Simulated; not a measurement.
Start of a relaxation of (Ga,V)N alloy cell GaV3N4 (rock salt start), prepared with a machine-learned potential:

```yaml
crystal:
  lattice:
    - [0.00000, 4.16590, 4.16590]
    - [4.16686, 0.00023, 4.16567]
    - [4.16686, 4.16567, 0.00023]
  atoms:
    - { symbol: V, position: [0.00000, 0.00000, 0.00000] }
    - { symbol: V, position: [0.00000, 0.00000, 0.50000] }
    - { symbol: V, position: [0.00000, 0.50000, 0.00000] }
    - { symbol: V, position: [0.00000, 0.50000, 0.50000] }
    - { symbol: V, position: [0.50000, 0.00000, 0.00000] }
    - { symbol: Ga, position: [0.50000, 0.00000, 0.50000] }
    - { symbol: Ga, position: [0.50000, 0.50000, 0.00000] }
    - { symbol: V, position: [0.50000, 0.50000, 0.50000] }
    - { symbol: N, position: [0.25204, 0.25000, 0.25000] }
    - { symbol: N, position: [0.25105, 0.24895, 0.74895] }
    - { symbol: N, position: [0.25105, 0.74895, 0.24895] }
    - { symbol: N, position: [0.25204, 0.75000, 0.75000] }
    - { symbol: N, position: [0.74796, 0.25000, 0.25000] }
    - { symbol: N, position: [0.74895, 0.25104, 0.75105] }
    - { symbol: N, position: [0.74895, 0.75105, 0.25104] }
    - { symbol: N, position: [0.74796, 0.75000, 0.75000] }
```

Calculation: PBE (plane waves to 420 eV, PAW). Scalar-relativistic, without spin–orbit coupling; the runs are not spin-polarised. Its k-point mesh 5×5×5, Fermi–Dirac width 0.05 eV.

Held fixed: nothing of the cell; free forces relaxed under 0.03 eV/Å.

### Question
What does it relax into, and how much energy is released?

### Answer
The energy falls by 0.086 eV, and the end has space group Cmmm, which the start had and the run cannot lower.

```yaml
crystal:
  lattice:
    - [0.00000, 4.21354, 4.21354]
    - [4.18511, 0.06448, 4.14906]
    - [4.18511, 4.14906, 0.06448]
  atoms:
    - { symbol: V, position: [0.00000, 0.00000, 0.00000] }
    - { symbol: V, position: [0.00000, 0.00000, 0.50000] }
    - { symbol: V, position: [0.00000, 0.50000, 0.00000] }
    - { symbol: V, position: [0.00000, 0.50000, 0.50000] }
    - { symbol: V, position: [0.50000, 0.00000, 0.00000] }
    - { symbol: Ga, position: [0.50000, 0.00000, 0.50000] }
    - { symbol: Ga, position: [0.50000, 0.50000, 0.00000] }
    - { symbol: V, position: [0.50000, 0.50000, 0.50000] }
    - { symbol: N, position: [0.25590, 0.25000, 0.25000] }
    - { symbol: N, position: [0.25023, 0.24977, 0.74977] }
    - { symbol: N, position: [0.25023, 0.74977, 0.24977] }
    - { symbol: N, position: [0.25590, 0.75000, 0.75000] }
    - { symbol: N, position: [0.74410, 0.25000, 0.25000] }
    - { symbol: N, position: [0.74977, 0.25023, 0.75023] }
    - { symbol: N, position: [0.74977, 0.75023, 0.25023] }
    - { symbol: N, position: [0.74410, 0.75000, 0.75000] }
```
